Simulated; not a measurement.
A 97-atom cell of Nb on the Zr site + O interstitial in polar orthorhombic ZrO2, charge +1, off equilibrium (a step of a relaxation). Method: PBE, PAW (plane waves to 420 eV). 2×2×2 shifted k-points, no spin polarisation. The relaxation began from the geometry relaxed at the charge before, with small random moves. Other starts of this defect can end lower.

```
97
Lattice="10.648 0.000 0.000 0.000 10.196 0.000 0.000 0.000 10.256" Properties=species:S:1:pos:R:3 pbc="T T T"
Nb     0.028     1.259     1.395
Zr     2.552     1.384     3.899
Zr     2.790     3.760     1.343
Zr     5.188     3.784     3.892
O      0.615     0.370     3.083
O      1.021     2.639     0.136
O      1.521     2.721     2.664
O      1.863     0.368     0.669
O      3.397     4.775     3.123
O      3.800     2.413     0.067
O      4.163     2.403     2.635
O      4.581     4.787     0.564
Zr     0.180     1.392     6.453
Zr     2.453     1.341     9.076
Zr     2.824     3.747     6.468
Zr     5.151     3.760     9.016
O      0.725     0.354     8.255
O      1.255     2.735     5.198
O      1.436     2.731     7.792
O      1.917     0.299     5.628
O      3.385     4.801     8.253
O      3.874     2.393     5.180
O      4.083     2.390     7.769
O      4.597     4.778     5.705
Zr     0.144     6.507     1.288
Zr     2.536     6.464     3.863
Zr     2.825     8.846     1.305
Zr     5.139     8.835     3.881
O      0.735     5.473     3.102
O      1.188     7.862     0.029
O      1.485     7.839     2.608
O      1.917     5.432     0.561
O      3.347     9.870     3.143
O      3.851     7.485     0.035
O      4.124     7.483     2.600
O      4.551     9.912     0.573
Zr     0.182     6.406     6.460
Zr     2.492     6.460     9.008
Zr     2.841     8.851     6.448
Zr     5.150     8.864     9.000
O      0.731     5.409     8.262
O      1.259     7.793     5.174
O      1.464     7.807     7.710
O      1.930     5.392     5.645
O      3.350     9.883     8.274
O      3.881     7.471     5.170
O      4.124     7.500     7.729
O      4.591     9.888     5.688
Zr     5.472     1.401     1.324
Zr     7.756     1.314     3.984
Zr     8.153     3.783     1.337
Zr    10.588     3.807     3.896
O      6.063     0.304     3.129
O      6.493     2.729     0.043
O      6.841     2.729     2.585
O      7.165     0.293     0.419
O      8.745     4.834     3.148
O      9.107     2.366     0.048
O      9.676     2.643     2.434
O      9.905     4.857     0.510
Zr     5.437     1.395     6.474
Zr     7.787     1.361     8.959
Zr     8.159     3.729     6.402
Zr    10.444     3.727     9.030
O      5.975     0.373     8.265
O      6.523     2.748     5.163
O      6.759     2.764     7.728
O      7.229     0.402     5.883
O      8.681     4.752     8.222
O      9.236     2.311     5.103
O      9.432     2.369     7.718
O      9.944     4.711     5.731
Zr     5.481     6.455     1.285
Zr     7.846     6.492     3.859
Zr     8.094     8.823     1.221
Zr    10.585     8.800     3.974
O      6.075     5.447     3.106
O      6.504     7.822     0.000
O      6.801     7.869     2.550
O      7.260     5.469     0.558
O      8.632     9.628     4.093
O      9.185     7.551    -0.007
O      9.449     7.637     2.571
O      9.999     9.985     0.381
Zr     5.499     6.469     6.444
Zr     7.823     6.448     8.968
Zr     8.169     8.836     6.400
Zr    10.485     8.825     8.889
O      6.036     5.454     8.259
O      6.545     7.831     5.130
O      6.780     7.840     7.702
O      7.266     5.429     5.672
O      8.694     9.849     8.247
O      9.296     7.357     5.168
O      9.420     7.421     7.700
O     10.058     9.748     5.922
O     -1.934     0.381     2.297
```

Task: Which atoms (counted from 1) feel the largest forces, and how much energy is released by the end of this relaxation?

Result: 
```json
[
 {"atom": "O81", "Fx": "0.55", "Fy": "0.88", "Fz": "-1.18", "size (eV/Å)": "1.57"},
 {"atom": "O97", "Fx": "-0.36", "Fy": "-1.06", "Fz": "0.70", "size (eV/Å)": "1.32"},
 {"atom": "Nb1", "Fx": "0.54", "Fy": "0.40", "Fz": "-0.52", "size (eV/Å)": "0.85"},
 {"atom": "Zr50", "Fx": "-0.43", "Fy": "0.43", "Fz": "0.17", "size (eV/Å)": "0.63"},
 {"atom": "O56", "Fx": "0.08", "Fy": "-0.32", "Fz": "0.29", "size (eV/Å)": "0.44"}
]
```
Relaxation lowers the energy by 1.36 eV.
